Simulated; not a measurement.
The reference is KNbO$_{3}$ in the cubic perovskite structure (space group Pm-3m, No. 221; a = 3.986 Å). Axes: x, y, z lie along the cube axes.

All numbers come from PBEsol, without spin-orbit coupling.

Base values:

| Quantity | Value |
|---|---|
| Band gap | 1.53 eV |
| Smallest direct gap | 2.18 eV |
| Pressure | 0.00 GPa |

Now apply this change: uniaxial strain ε_yy = +4.33 %, all other strain components held at zero, atoms relaxed at fixed cell.

### Question
Estimate the effect on the band gap.

### Answer
The band gap falls by 0.12 eV to 1.41 eV.

### Question
Predict the new energy relative to the base.

### Answer
The energy goes up by 27 meV/atom.

### Question
How does this affect the smallest direct gap?

### Answer
The smallest direct gap decreases by 0.14 eV (2.18 eV → 2.04 eV).

### Question
How does this affect the pressure?

### Answer
The pressure (mean of the normal stresses, compression positive) goes from zero to -6.78 GPa.

No phonon test of stability was made. Many cubic perovskites are stable only at high temperature; tilts and polar distortions were not tested. This is not the structure that KNbO3 has at room temperature and ambient pressure.
